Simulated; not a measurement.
# A computed series for hypothetical fluorite ZrS2: alloy series

Consider ZrS₂ in the fluorite structure (space group Fm-3m, No. 225; a hypothetical phase, not in the database extracts checked).

```cif
data_S8Zr4
_chemical_formula_sum 'Zr4 S8'
_space_group_name_H-M_alt 'Fm-3m'
_space_group_IT_number 225
_space_group_name_Hall '-F 4 2 3'
_cell_length_a 6.26334
_cell_length_b 6.26334
_cell_length_c 6.26334
_cell_angle_alpha 90.000
_cell_angle_beta 90.000
_cell_angle_gamma 90.000
loop_
_atom_site_label
_atom_site_type_symbol
_atom_site_symmetry_multiplicity
_atom_site_Wyckoff_symbol
_atom_site_fract_x
_atom_site_fract_y
_atom_site_fract_z
_atom_site_occupancy
Zr1 Zr 4 a 0.00000 0.00000 0.00000 1
S1 S 8 c 0.25000 0.25000 0.25000 1
```
(The calculation used a cell of 3 atoms; values per cell refer to that cell.)

The other end (x = 1) is ZrSi2 in the fluorite structure (space group Fm-3m, No. 225; a hypothetical phase, not in the database extracts checked): 20.78 Å³/atom, gap zero; this end may not be an ambient phase.

Si replaces a fraction x of S; each row is one arrangement (x, atoms in the cell, starting space group or random), fully relaxed.

Calculations: PBE, scalar-relativistic without spin-orbit coupling, earlier PAW set.

Notes on the quantities. deviation of the volume from the linear: Vegard-type) interpolation; mixing energy: to 0.01 eV only: unlike meshes or grids; against an end that may be hypothetical.

| change | deviation of the volume from the linear | mixing energy |
|---|---|---|
| x(Si) = 0.25, 6 atoms, P-4m2 | +1.1 % | +0.12 eV/atom |
| x(Si) = 0.5, 6 atoms, R-3m | -4.6 % | +0.05 eV/atom |
| x(Si) = 0.75, 6 atoms, R3m | -7.6 % | -0.20 eV/atom |

These are small ordered cells, not random alloys; other orderings at the same x differ. Whether these cells are dynamically stable was not tested. All final runs are without spin polarisation. ZrSi2, ZrSiS and Zr2Si3S have a high density of states at the Fermi level and may be magnetic at this level. Under x(Si) = 0.5, 6 atoms, R-3m the cell changed shape so far that it is another structure. Under x(Si) = 0.75, 6 atoms, R3m atoms also moved far from their fluorite sites, so the rows don't follow one structure across the series. The zero or small gap of ZrS2 can change with the level of theory.
